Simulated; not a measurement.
Start of a relaxation of SnS2 on SnS2 (SnS2 octahedral (1T); facing S atop S, which symmetry holds and which is mostly a maximum against sliding):

```
CELL_PARAMETERS angstrom
      3.66429     0.00000     0.00000
     -1.83214     3.17337     0.00000
      0.00000     0.00000    27.02000
ATOMIC_POSITIONS crystal
  S  0.66667 0.33333 0.33309
  Sn 0.00000 0.00000 0.38786
  S  0.33333 0.66667 0.44264
  S  0.33333 0.66667 0.55736
  Sn 0.00000 0.00000 0.61214
  S  0.66667 0.33333 0.66691
```

All values below come from PBE (plane waves to 420 eV, PAW). Scalar-relativistic, without spin–orbit coupling. Its k-point mesh 9×9×1, Fermi–Dirac width 0.01 eV. A dipole correction is on.

Without a dispersion term the force test is met over a range of spacings. Held fixed: the whole cell; free forces relaxed under 0.012 eV/Å.

Problem. What does it relax into, and how much energy is released?

Solution. The energy falls by 0.195 eV, and the end has space group P-6m2, which the start had and the run cannot lower; the largest move of an atom within the cell is 0.751 Å (S6).

```
CELL_PARAMETERS angstrom
      3.66429     0.00000     0.00000
     -1.83214     3.17337     0.00000
      0.00000     0.00000    27.02000
ATOMIC_POSITIONS crystal
  S  0.66667 0.33333 0.30528
  Sn 0.00000 0.00000 0.36047
  S  0.33333 0.66667 0.41566
  S  0.33333 0.66667 0.58434
  Sn 0.00000 0.00000 0.63953
  S  0.66667 0.33333 0.69472
```
